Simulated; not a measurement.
Base system: an 8-atom supercell of Si in the diamond structure (space group Fd-3m, No. 227; a = 5.434 Å) at its relaxed geometry.

All numbers come from PBEsol (PAW; 420 eV plane waves; no spin-orbit coupling).

One thing is altered: one H atom is added in an open site, starting 2.22 Å from the nearest host atom, atoms relaxed at fixed cell, starting from a slightly rattled geometry.

Task: What does the calculation give for the final site of the added atom after the change?

Result: The final site of the added atom is 1 Si at 1.72 Å.

Task: What happens to the largest displacement of a host atom from its site in the perfect cell?

Result: The largest displacement of a host atom from its site in the perfect cell amounts to 0.11 Å.

Other magnetic orders, which the real material may have, were not ruled out. The cell is small, so the values are those of an ordered compound at a high defect concentration; dilute-limit values will differ. Seeded moments were not kept for H interstitial (started 2.22 Å from the nearest host atom). The defect cell is spin-polarised and ends with 0.0 μB.
